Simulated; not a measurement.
Base system: Bi2TeO2 (space group I4/mmm, No. 139; a = 3.967 Å, c = 12.632 Å; a cell from a computed database, its experimental status unchecked).

Calculations: PBEsol, no spin-orbit coupling.

For the base:

| Quantity | Result |
|---|---|
| Magnetic state | not spin-polarised |
| c/a ratio | 3.185 |
| Lattice parameter a | 3.967 Å |
| Largest site moment | 0.00 μB |

The change: full substitution Bi → Cd, then cell and atoms are relaxed.

Task: Estimate the effect on the magnetic state.

Result: The magnetic state changes from not spin-polarised to ferromagnetic.

Task: Estimate the effect on the c/a ratio.

Result: The c/a ratio drops by 0.5083, from 3.185 to 2.676.

Task: What happens to the lattice parameter a?

Result: The lattice parameter a goes up by 0.070 Å (3.967 Å → 4.037 Å).

Task: How does this affect the largest site moment?

Result: The largest site moment goes from zero to 0.60 μB.

The magnetic state is the one reached from the starting moments; the real material's order can differ, and small cells can't hold many antiferromagnetic ones. Stability against distortions was not tested. As relaxed here, Cd2TeO2 is a hypothetical phase, not in the database extracts checked. The base started in P1 and relaxed to I4/mmm at this level. Spin-polarised in the final run: Cd2TeO2; the other runs are not.
